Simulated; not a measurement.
TlBr: response to strain

The parent structure is TlBr in the CsCl type structure (space group Pm-3m, No. 221; a = 3.840 Å). Axes: x, y, z lie along the cube axes.

Strains are applied to the cell and any free atomic positions relax.

All numbers come from LDA/PAW, no spin-orbit coupling.

```csv
uniaxial strain ε_zz (%),band gap (eV)
-3,1.11
-2.5,1.15
-2,1.20
-1.5,?
-1,1.28
-0.5,1.32
0,1.37
```

Problem. Fit E_g = E₀ + Dε (ε in %) to the rows shown and predict the withheld row.

Solution. Least squares on the printed values gives E₀ = 1.37 eV, D = 85.7 meV per % of strain (largest residual 0.00 eV); this predicts 1.24 eV, and the run gives 1.24 eV, in agreement.

With Tl present, leaving out spin-orbit coupling can change the band edges. Whether these cells are dynamically stable was not tested.
